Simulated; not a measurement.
# SiH3 on the 1x1 (111) surface of fcc Au (the real clean face reconstructs), one in a 2x2 cell, started at the site 'hollow Au-Au-Au over Au at depth 4.8 Å'

Computed with r2SCAN, at the PBE geometry and the start's symmetry (plane waves to 500 eV, PAW).

Slab: 20 atoms, 7.2 Å thick at the start under the adsorbate (thin: gaps and levels are the slab's own); k 6x6x1, smearing 0.1 eV, dipole-corrected; single point; on the structure that PBE left under its start's symmetry; spin-polarised, no spin-orbit, no U, no dispersion correction. The starting moment vanished. The program's check for a lower electronic state was not made. At the end it is bonded to 3 Au. In PBE this state lies 0.09 eV over the lowest of the starts that converged ('top Au').

```yaml
adsorption energy against SiH4(g) − ½ H2(g) at the same level: -0.17 eV
work_function_of_the_top_face: 4.84 eV
change_of_the_work_function: -0.30 eV
change_of_the_step_from_the_bottom_to_the_top_vacuum_level_against_the_clean_slab: -0.33 eV
height of the binding atom over the mean of the host atoms within 0.3 Å of the top one: 2.094 Å
magnetic_moment_of_the_cell: 0.00 μB
nearest_host_atoms_of_the_binding_atom: Au at 2.66 Å, Au at 2.66 Å, Au at 2.66 Å
cost: roughly 12 core-minutes
```

A negative adsorption energy means that the adsorbate is more stable on the surface than in its reference.
